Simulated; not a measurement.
## Cr on the Mg site (Cr_Mg) in rock-salt MgO

Computed with PBE, PAW (plane waves to 420 eV). A 2×2×2 supercell of 64 sites was used; the energies come from a 2×2×2 shifted sampling of its zone. Site at the start: the Mg site. Energies of charged states are corrected for periodic images (point charge plus alignment at distant sites). Dielectric constants: PBE linear response of the host. Host gap at this level: 4.46 eV. A cell of this size leaves errors of a few tenths of an eV. The semilocal functional narrows the gap, so deep levels can fall outside it. Spin–orbit coupling is left out, and no Hubbard U is applied to the open shells. Each state is the lowest found from its start.

Formation energies E_f are given with the Fermi level at the valence-band maximum. Chemical conditions: O-rich (Δμ(Mg) = -5.37 eV, Δμ(Cr) = -5.71 eV, bounded by CrO2 (P4_2/mnm); only phases computed here count, gases as isolated molecules at 0 K). Reference phases: Cr: bcc Cr, antiferromagnetic, Mg: hcp Mg.

```json
[
 {"charge": "+2", "moment (μB)": "2.0", "point group": "near Oh", "largest move off a lattice site (Å)": "0.17", "image correction with alignment (eV)": "1.05", "E_f, O-rich (eV)": "-0.09", "above the lowest spin state (eV)": "0.00"},
 {"charge": "+2†", "moment (μB)": "not spin-polarised", "point group": "–", "largest move off a lattice site (Å)": "0.15", "image correction with alignment (eV)": "1.05", "E_f, O-rich (eV)": "–", "above the lowest spin state (eV)": "1.04"},
 {"charge": "+1", "moment (μB)": "3.0", "point group": "Oh", "largest move off a lattice site (Å)": "0.08", "image correction with alignment (eV)": "0.33", "E_f, O-rich (eV)": "0.25", "above the lowest spin state (eV)": "0.00"},
 {"charge": "+1", "moment (μB)": "3.0", "point group": "Oh", "largest move off a lattice site (Å)": "0.08", "image correction with alignment (eV)": "0.33", "E_f, O-rich (eV)": "0.25", "above the lowest spin state (eV)": "0.00"},
 {"charge": "0", "moment (μB)": "4.0", "point group": "D4h", "largest move off a lattice site (Å)": "0.14", "image correction with alignment (eV)": "0.00", "E_f, O-rich (eV)": "3.91", "above the lowest spin state (eV)": "0.00"},
 {"charge": "0†", "moment (μB)": "not spin-polarised", "point group": "–", "largest move off a lattice site (Å)": "0.01", "image correction with alignment (eV)": "0.00", "E_f, O-rich (eV)": "5.41", "above the lowest spin state (eV)": "1.50"},
 {"charge": "−1†", "moment (μB)": "5.0", "point group": "–", "largest move off a lattice site (Å)": "0.15", "image correction with alignment (eV)": "0.01", "E_f, O-rich (eV)": "–", "above the lowest spin state (eV)": "0.00"},
 {"charge": "−1†", "moment (μB)": "5.0", "point group": "–", "largest move off a lattice site (Å)": "0.15", "image correction with alignment (eV)": "0.01", "E_f, O-rich (eV)": "–", "above the lowest spin state (eV)": "0.00"}
]
```

† Not used for the levels. Charges +2 and 0: these states without spin polarisation lie above the magnetic ones, which give the levels. Charge −1: not settled in this cell, as its level is within 0.1 eV of a band edge or past it.

Point groups are those of the whole cell at tolerances of 0.03 and 0.1 Å ("near" where only the looser one holds); none is given for unsettled states.

Starting moments that weren't kept: charge +1 began with 1 μB and ended with 3.0; charge −1 began with 1 μB and ended with 5.0.

Transition levels above the valence-band maximum: ε(+2/+1) = 0.34 eV; ε(+1/0) = 3.66 eV. On the lower envelope of the bound states, inside the gap: (+2/+1) at 0.34 eV; (+1/0) at 3.66 eV.

All states together cost roughly 5 core-hours.
